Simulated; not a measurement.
**Converging the k-point mesh: SnO (P4mm, 4 atoms in the cell)**

```yaml
crystal:
  lattice:
    - [3.78100, 0.00000, 0.00000]
    - [0.00000, 3.78100, 0.00000]
    - [0.00000, 0.00000, 4.81580]
  atoms:
    - { symbol: Sn, position: [0.50000, 0.00000, 0.77238] }
    - { symbol: Sn, position: [0.00000, 0.50000, 0.23800] }
    - { symbol: O, position: [0.50000, 0.50000, 0.00000] }
    - { symbol: O, position: [0.00000, 0.00000, 0.00000] }
```

Level of theory: PBEsol, default PAW files made with PBE (plane waves).

Base settings: basis.ecutwfc = 420 eV; kpoints.mp_grid.grid = 7 7 5; hamiltonian.xc = pbesol; hamiltonian.pseudopotentials = {kind: paw} (the program's default PAW files); scf.occupations.method = fermi_dirac; scf.occupations.width = 0.02 eV.

The second cell is the first with its lattice scaled by 0.98.

Only quantities that move along the ladder and can be compared are tabulated.

The count of work is k-points × plane waves × bands × iterations; it is no time. 

The starting cell has typed, rounded lattice constants, without a prior relaxation at this level. Its lattice was rescaled by up to half a per cent. One atom was moved a little off its site on purpose. In the base run, with a pressure of about 3 GPa the cell is away from its equilibrium volume at this level. The program's pressure includes its estimate of the finite-basis (Pulay) stress.

Steps (kpoints.mp_grid.grid): 2 2 1; 2 2 2; 3 3 2; 3 3 3; 4 4 3; 5 5 4; 6 6 5; 7 7 5; 7 7 6; 8 8 6; 8 8 7; 9 9 7; 10 10 8; 11 11 9; 13 13 10; 14 14 11; 15 15 12; 17 17 13; 19 19 15.

Task: What is the coarsest kpoints.mp_grid.grid that holds the energy of the compressed cell less the first within 1 meV/atom of the last step, with all finer ones?

Result: 4 4 3, at 0.032 of the last step's count of work; the step before is off by 2.0 meV/atom.

Task: What is the coarsest kpoints.mp_grid.grid that holds the pressure within 0.5 GPa of the last step, with all finer ones?

Result: 3 3 2, at 0.016 of the last step's count of work; the step before is off by 0.94 GPa.

```tsv
kpoints.mp_grid.grid	free energy less the last step's (meV/atom)	energy of the compressed cell less the first (meV/atom)	pressure (GPa)	largest difference of a force vector from the last step's (eV/Å)	gap on the mesh (eV)	count of work / last
2 2 1	5.63	25.21	1.62	0.366	0.104	0.013
2 2 2	-28.33	32.85	2.46	0.197	0.096	0.018
3 3 2	-1.07	42.54	3.27	0.044	1.120	0.016
3 3 3	-4.52	41.78	3.13	0.080	1.123	0.016
4 4 3	2.45	43.13	3.45	0.016	0.127	0.032
5 5 4	0.59	44.39	3.45	0.005	0.543	0.048
6 6 5	0.04	43.45	3.40	0.001	0.123	0.080
7 7 5	-0.01	43.90	3.39	0.000	0.352	0.080
7 7 6	-0.01	43.89	3.39	0.000	0.352	0.11
8 8 6	0.01	43.48	3.39	0.003	0.108	0.16
8 8 7	-0.02	43.60	3.39	0.003	0.108	0.16
9 9 7	0.03	43.79	3.40	0.000	0.246	0.16
10 10 8	0.00	43.72	3.39	0.002	0.098	0.28
11 11 9	0.00	43.81	3.40	0.000	0.193	0.28
13 13 10	0.01	43.79	3.40	0.000	0.166	0.45
14 14 11	0.01	43.80	3.39	0.001	0.096	0.57
15 15 12	0.00	43.81	3.40	0.000	0.152	0.67
17 17 13	0.01	43.80	3.40	0.000	0.143	0.84
19 19 15	0.00	43.81	3.40	0.000	0.131	1.0
```

The energy difference between the two cells stays within 1 meV/atom of the last step's from 4 4 3 on, the total only from 5 5 4 on. The errors of the two cells don't cancel reliably, though: at 3 3 2, 6 6 5 and 8 8 6 the difference is further off than the total.

The gap on the mesh jumps up and down from mesh to mesh; it is no smooth measure of convergence.

Keys are those of the program.
